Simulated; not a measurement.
Base system: BeS in the zinc blende structure (space group F-43m, No. 216; a = 4.8760 Å). Axes: x, y, z lie along the cube axes.

The change: uniaxial strain ε_yy = +3.66 %, all other strain components held at zero, atoms relaxed at fixed cell.

Levels (PAW): PBE (420 eV, no spin-orbit coupling); r2SCAN (500 eV, no spin-orbit coupling); HSE06 (420 eV, scalar-relativistic without spin-orbit coupling); PBE+SOC (420 eV, noncollinear with spin-orbit coupling).

One geometry, relaxed with PBE, under each level:

The valence-band top lists the three highest levels at Γ (Kramers pairs under SOC), from the VBM.

```tsv
level	band gap	lowest conduction level above the VBM at special points	valence-band top at Γ	electron mass	hole mass	pressure
PBE	3.07 eV	X 3.07 eV; M 3.34 eV; S 4.66 eV; S₀ 4.66 eV	0.00, 0.00, -0.20 eV	0.83 mₑ along k, 0.30 mₑ across (at X)	–	-31.3 kbar
r2SCAN	3.52 eV	X 3.52 eV; M 3.80 eV; S 5.15 eV; S₀ 5.15 eV	–	0.78 mₑ along k, 0.30 mₑ across (at X)	–	-36.7 kbar
HSE06	…	…	–	–	–	–
PBE+SOC	3.04 eV	X 3.04 eV; M 3.30 eV; S 4.62 eV; S₀ 4.62 eV	0.00, -0.05, -0.24 eV	0.83 mₑ along k, 0.30 mₑ across (at X)	0.60 mₑ along y, 0.42 mₑ across (at Γ)	-31.3 kbar
```

Task: Give the withheld HSE06 results.

Result: 
- HSE06, band gap: 4.02 eV
- HSE06, lowest conduction level above the VBM at special points: X 4.02 eV; M 4.29 eV; S 5.69 eV; Γ 6.54 eV

Single points use the geometry relaxed with PBE. Their cutoffs differ, which shifts pressures a little. HSE06 gaps are upper bounds (no full band path). The spin-orbit shifts are approximate. Masses are band curvatures over ±0.01 Å⁻¹ around the edge. Along k means along the line from Γ to the band edge. Stability against distortions was not tested. Labels are those of the standard path for the cell's own space group.
